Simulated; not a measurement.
Start from GaPt$_{3}$ (space group I4/mcm, No. 140; a = 5.470 Å, c = 7.887 Å; a cell from a computed database, its experimental status unchecked).

Calculations: PBEsol, without spin-orbit coupling.

Before the change:

```
Quantity              Result
-------------------  -------
Lattice parameter a  5.470 Å
c/a ratio              1.442
Band gap                zero
```

One thing is altered: Ge takes the place of Ga on all its sites, then cell and atoms are relaxed.

Estimate the effect on the lattice parameter a, c/a ratio and band gap.

The lattice parameter a increases by 0.0255 Å to 5.496 Å; the c/a ratio increases by 0.007 (1.442 → 1.449); the band gap remains zero.

With Pt present, leaving out spin-orbit coupling can change the band edges. Whether these cells are dynamically stable was not tested. As relaxed here, Pt3Ge is a hypothetical phase, not in the database extracts checked. The base started in Fmmm and relaxed to I4/mcm at this level. The final runs are not spin-polarised.
